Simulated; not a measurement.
Partial pair distribution functions of a relaxed model of amorphous Si24O12C12N20H8, broadened by 0.06 Å; density 2.30 g/cm³. Calculation: PBE, scalar-relativistic without spin-orbit coupling (plane waves to 420 eV, PAW).

A CHGNet melt-quench gave the starting glass, which DFT then relaxed. O and N atoms were pushed apart under 1.9 Å during the dynamics, to hinder bonds among them. The hot cell started wider than the set density and was brought back towards it in steps. It is the lowest in DFT energy of 2 quenches. It is a model cell: composition and starting density were chosen by hand, and all elements were melted together. No dispersion term was used. Its density started from a set value of 2.30 and ended at 2.30 g/cm³. Cooling (nominally 710 K/ps over its main leg) ran many orders faster than in experiment, which tends to leave more defects and strain. Values belong to this one cell and scatter from quench to quench. The volume was held where the preparation left it and the shape relaxed, at a PBE pressure of -0.5 GPa (tension). Stress components on the final sampling reach 0.6 GPa. On a 2×2×2 Γ-centred mesh force components of up to 0.17 eV/Å stay, since the relaxation ran on the zone centre alone.

```
r (Å)  g Si-N  g Si-O  g Si-Si  g O-O
-----  ------  ------  -------  -----
1.40     0.00    0.01     0.00   0.00
1.50     0.04    1.19     0.00   0.00
1.60     1.58   10.23     0.00   0.00
1.70     8.14    8.72     0.00   0.00
1.80     8.51    0.88     0.00   0.00
1.90     2.94    0.01     0.00   0.00
2.00     0.61    0.00     0.00   0.00
2.10     0.02    0.00     0.01   0.00
2.20     0.00    0.00     0.33   0.00
2.30     0.11    0.00     0.86   0.01
2.40     0.47    0.00     0.95   0.56
2.50     0.25    0.00     0.68   2.82
2.60     0.17    0.17     1.15   5.28
2.70     0.31    0.51     0.97   4.30
2.80     0.55    0.33     1.20   2.18
2.90     0.18    0.42     1.76   1.53
3.00     0.31    1.00     2.06   1.70
3.10     0.58    1.05     1.89   1.77
3.20     0.70    1.54     1.66   0.50
3.30     0.99    1.74     1.18   0.01
3.40     0.93    0.84     0.99   0.13
3.50     0.70    0.88     0.94   0.57
3.60     0.82    1.11     0.56   0.50
3.70     0.76    1.01     0.25   1.05
3.80     0.92    1.46     0.69   0.91
3.90     1.24    1.22     0.80   0.70
4.00     1.06    1.37     0.72   0.48
4.10     1.72    1.34     1.24   0.08
4.20     1.69    1.31     1.10   0.24
4.30     1.16    1.11     0.66   0.30
4.40     1.25    1.12     0.65   0.22
4.50     1.36    0.91     0.83   0.94
4.60     1.24    0.79     0.87   1.09
4.70     0.90    0.85     0.86   0.97
4.80     0.85    0.83     0.95   0.89
```

Within 2.12 Å each Si has 1.83 N neighbours on average.
